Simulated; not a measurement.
Ge2Sb2Te5: pressure series

Base system: Ge$_{2}$Sb$_{2}$Te$_{5}$ (space group P-3m1, No. 164; a = 4.234 Å, c = 17.436 Å) in the Petrov stacking, with Sb layers inside the block and Ge layers next to the van der Waals gap. The Kooi–De Hosson stacking, which DFT usually finds lower in energy, has the same space group and was not computed.

Cell and atoms are relaxed at each pressure.

Calculations: plane-wave PAW DFT at the PBE-D3(BJ) level (unnamed code 420 eV), spin-orbit coupling left out, earlier PAW set.

Notes on the quantities. enthalpy: H = E + PV relative to the base's energy.

```
change                 enthalpy     density
----------------  -------------  ----------
base                          –  6.30 g/cm³
pressure −1 GPa   -0.19 eV/atom  6.16 g/cm³
pressure 0.3 GPa  +0.06 eV/atom  6.33 g/cm³
pressure 0.7 GPa  +0.13 eV/atom  6.38 g/cm³
pressure 1.5 GPa  +0.27 eV/atom  6.71 g/cm³
pressure 3 GPa    +0.53 eV/atom  6.91 g/cm³
pressure 5 GPa    +0.87 eV/atom  7.14 g/cm³
pressure 7.5 GPa  +1.28 eV/atom  7.40 g/cm³
pressure 10 GPa   +1.67 eV/atom  7.63 g/cm³
```

Load acts through the strain it causes; cell and atoms are relaxed under it. No phonon test of stability was made. Competing high-pressure phases were not computed. All final runs are without spin polarisation. The D3 term's C6 switches between coordination references near this geometry, which can add small steps to energies. The density jumps between 0.7 and 1.5 GPa, far more than the steps around it suggest, while the space group stays the same. Without runs that leave out D3, this can't be taken as a real transition of the material.
